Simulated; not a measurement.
Consider Zn vacancy in ZnF2 (P4_2/mnm), charge state -2. Level of theory: PBE, PAW (plane waves to 420 eV).

Settings: 72 host sites, the relaxed PBE lattice, the Γ point alone, smearing 0.01 eV, spin-restricted, no image-charge correction. Static, classical nuclei. The charge state is imposed; whether it is stable for some Fermi level was not computed. Forms of the defect that were not tried may lie lower.

Barriers: single points on a 2×2×2 k-point mesh shifted by half a step at the bands' geometries.

Relaxed starting cell (atoms counted from 1):

```yaml
crystal:
  lattice:
    - [9.59942, 0.00000, 0.00000]
    - [0.00000, 9.59942, 0.00000]
    - [0.00000, 0.00000, 9.52692]
  atoms:
    - { symbol: Zn, position: [0.24977, 0.24949, 0.49198] }
    - { symbol: Zn, position: [0.24994, 0.24955, 0.84258] }
    - { symbol: Zn, position: [0.24993, 0.74960, 0.16717] }
    - { symbol: Zn, position: [0.24993, 0.74958, 0.50086] }
    - { symbol: Zn, position: [0.24998, 0.74954, 0.83347] }
    - { symbol: Zn, position: [0.74989, 0.24953, 0.16715] }
    - { symbol: Zn, position: [0.75007, 0.24958, 0.50089] }
    - { symbol: Zn, position: [0.74997, 0.24956, 0.83350] }
    - { symbol: Zn, position: [0.74985, 0.74952, 0.16711] }
    - { symbol: Zn, position: [0.74992, 0.74956, 0.50021] }
    - { symbol: Zn, position: [0.74991, 0.74948, 0.83412] }
    - { symbol: Zn, position: [0.00173, 0.00141, 0.00011] }
    - { symbol: Zn, position: [0.00176, 0.00147, 0.33423] }
    - { symbol: Zn, position: [0.00311, 0.00259, 0.66722] }
    - { symbol: Zn, position: [0.00393, 0.49554, 0.00320] }
    - { symbol: Zn, position: [0.00380, 0.49565, 0.33118] }
    - { symbol: Zn, position: [0.99922, 0.50033, 0.66719] }
    - { symbol: Zn, position: [0.49603, 0.00334, 0.00324] }
    - { symbol: Zn, position: [0.49604, 0.00361, 0.33119] }
    - { symbol: Zn, position: [0.50071, 0.99897, 0.66722] }
    - { symbol: Zn, position: [0.49784, 0.49747, 0.00010] }
    - { symbol: Zn, position: [0.49799, 0.49758, 0.33420] }
    - { symbol: Zn, position: [0.49698, 0.49654, 0.66708] }
    - { symbol: F, position: [0.35639, 0.35689, 0.98011] }
    - { symbol: F, position: [0.35741, 0.35619, 0.35485] }
    - { symbol: F, position: [0.34722, 0.34678, 0.66729] }
    - { symbol: F, position: [0.34696, 0.84604, 0.99938] }
    - { symbol: F, position: [0.34700, 0.84608, 0.33493] }
    - { symbol: F, position: [0.34645, 0.84914, 0.66716] }
    - { symbol: F, position: [0.84636, 0.34652, 0.99942] }
    - { symbol: F, position: [0.84651, 0.34640, 0.33494] }
    - { symbol: F, position: [0.84953, 0.34602, 0.66722] }
    - { symbol: F, position: [0.84883, 0.84855, 0.99845] }
    - { symbol: F, position: [0.84886, 0.84858, 0.33588] }
    - { symbol: F, position: [0.84679, 0.84615, 0.66714] }
    - { symbol: F, position: [0.14279, 0.14228, 0.97970] }
    - { symbol: F, position: [0.14233, 0.14293, 0.35448] }
    - { symbol: F, position: [0.15283, 0.15238, 0.66729] }
    - { symbol: F, position: [0.15304, 0.65306, 0.99941] }
    - { symbol: F, position: [0.15287, 0.65322, 0.33497] }
    - { symbol: F, position: [0.15360, 0.64986, 0.66714] }
    - { symbol: F, position: [0.65361, 0.15236, 0.99938] }
    - { symbol: F, position: [0.65363, 0.15241, 0.33508] }
    - { symbol: F, position: [0.65023, 0.15331, 0.66715] }
    - { symbol: F, position: [0.65074, 0.65052, 0.99838] }
    - { symbol: F, position: [0.65090, 0.65066, 0.33591] }
    - { symbol: F, position: [0.65313, 0.65263, 0.66715] }
    - { symbol: F, position: [0.41113, 0.08851, 0.16717] }
    - { symbol: F, position: [0.40474, 0.09430, 0.50290] }
    - { symbol: F, position: [0.40518, 0.09460, 0.83164] }
    - { symbol: F, position: [0.40554, 0.60277, 0.16733] }
    - { symbol: F, position: [0.40662, 0.60512, 0.50473] }
    - { symbol: F, position: [0.40649, 0.60507, 0.82944] }
    - { symbol: F, position: [0.89655, 0.09386, 0.16713] }
    - { symbol: F, position: [0.89439, 0.09294, 0.50504] }
    - { symbol: F, position: [0.89434, 0.09293, 0.82938] }
    - { symbol: F, position: [0.89686, 0.60251, 0.16712] }
    - { symbol: F, position: [0.90210, 0.59724, 0.49875] }
    - { symbol: F, position: [0.90218, 0.59736, 0.83563] }
    - { symbol: F, position: [0.08884, 0.41078, 0.16722] }
    - { symbol: F, position: [0.09492, 0.40467, 0.50287] }
    - { symbol: F, position: [0.09471, 0.40453, 0.83153] }
    - { symbol: F, position: [0.09432, 0.89641, 0.16723] }
    - { symbol: F, position: [0.09346, 0.89411, 0.50484] }
    - { symbol: F, position: [0.09339, 0.89391, 0.82943] }
    - { symbol: F, position: [0.60315, 0.40511, 0.16717] }
    - { symbol: F, position: [0.60577, 0.40637, 0.50482] }
    - { symbol: F, position: [0.60533, 0.40602, 0.82958] }
    - { symbol: F, position: [0.60278, 0.89652, 0.16715] }
    - { symbol: F, position: [0.59777, 0.90191, 0.49880] }
    - { symbol: F, position: [0.59773, 0.90175, 0.83546] }
```
Cell charge -2.

End state 1 differs by these moves (Å; atoms that move under 0.08 Å are left out):

| atom | element | Δx | Δy | Δz |
|---|---|---|---|---|
| 1 | Zn | 0.00 | 0.00 | -3.01 |
| 2 | Zn | 0.00 | 0.00 | -0.17 |
| 24 | F | -0.09 | -0.10 | 0.19 |
| 25 | F | 0.00 | 0.00 | -0.40 |
| 26 | F | 0.09 | 0.10 | 0.20 |
| 36 | F | 0.10 | 0.10 | 0.20 |
| 37 | F | 0.00 | 0.00 | -0.40 |
| 38 | F | -0.09 | -0.10 | 0.19 |
| 48 | F | -0.06 | 0.06 | -0.02 |
| 49 | F | 0.06 | -0.06 | -0.02 |
| 53 | F | 0.00 | 0.00 | 0.08 |
| 56 | F | 0.00 | 0.00 | 0.08 |
| 60 | F | 0.06 | -0.06 | -0.02 |
| 61 | F | -0.06 | 0.06 | -0.02 |
| 65 | F | 0.00 | 0.00 | 0.08 |

**Question.** What forward and backward barriers to end state 1 does PBE, PAW give?

**Answer.** forward 0.88 eV, backward 0.88 eV; at the saddle point atom 1 has neighbours 2 F at 1.84, F at 1.94, F at 2.30 Å. The saddle point's order was not checked, and it lies on a symmetry element of the cell, where a band can be held.

End state 2 differs by these moves (Å; atoms that move under 0.08 Å are left out):

```json
[
 {"atom": "1", "element": "Zn", "Δx": "0.02", "Δy": "-0.02", "Δz": "0.08"},
 {"atom": "2", "element": "Zn", "Δx": "0.01", "Δy": "-0.01", "Δz": "-0.09"},
 {"atom": "18", "element": "Zn", "Δx": "-2.35", "Δy": "2.35", "Δz": "1.56"},
 {"atom": "24", "element": "F", "Δx": "-0.12", "Δy": "-0.03", "Δz": "0.19"},
 {"atom": "25", "element": "F", "Δx": "-0.14", "Δy": "0.00", "Δz": "-0.16"},
 {"atom": "26", "element": "F", "Δx": "-0.04", "Δy": "0.09", "Δz": "-0.05"},
 {"atom": "27", "element": "F", "Δx": "-0.08", "Δy": "-0.07", "Δz": "0.01"},
 {"atom": "30", "element": "F", "Δx": "0.06", "Δy": "0.06", "Δz": "0.01"},
 {"atom": "35", "element": "F", "Δx": "0.08", "Δy": "-0.02", "Δz": "-0.05"},
 {"atom": "36", "element": "F", "Δx": "0.03", "Δy": "0.13", "Δz": "0.19"},
 {"atom": "37", "element": "F", "Δx": "0.02", "Δy": "0.13", "Δz": "-0.16"},
 {"atom": "38", "element": "F", "Δx": "-0.09", "Δy": "0.04", "Δz": "-0.05"},
 {"atom": "39", "element": "F", "Δx": "-0.06", "Δy": "-0.06", "Δz": "0.01"},
 {"atom": "42", "element": "F", "Δx": "0.07", "Δy": "0.09", "Δz": "0.01"},
 {"atom": "47", "element": "F", "Δx": "0.03", "Δy": "-0.08", "Δz": "-0.04"},
 {"atom": "48", "element": "F", "Δx": "-0.17", "Δy": "0.18", "Δz": "0.19"},
 {"atom": "50", "element": "F", "Δx": "-0.13", "Δy": "0.12", "Δz": "-0.18"},
 {"atom": "53", "element": "F", "Δx": "-0.04", "Δy": "-0.08", "Δz": "0.03"},
 {"atom": "56", "element": "F", "Δx": "0.08", "Δy": "0.04", "Δz": "0.03"},
 {"atom": "60", "element": "F", "Δx": "0.09", "Δy": "-0.09", "Δz": "0.02"},
 {"atom": "64", "element": "F", "Δx": "0.05", "Δy": "0.09", "Δz": "-0.04"},
 {"atom": "65", "element": "F", "Δx": "0.02", "Δy": "0.09", "Δz": "0.03"},
 {"atom": "67", "element": "F", "Δx": "-0.10", "Δy": "-0.06", "Δz": "-0.04"},
 {"atom": "68", "element": "F", "Δx": "-0.09", "Δy": "-0.02", "Δz": "0.03"},
 {"atom": "69", "element": "F", "Δx": "0.04", "Δy": "-0.03", "Δz": "0.19"},
 {"atom": "71", "element": "F", "Δx": "0.09", "Δy": "-0.08", "Δz": "-0.22"}
]
```

**Question.** Estimate the forward and backward barriers to end state 2 that PBE, PAW returns for this input.

**Answer.** forward 0.99 eV, backward 0.99 eV; at the saddle point atom 18 has neighbours F at 1.78, F at 1.92, F at 1.93 Å. The saddle point's order was not checked.
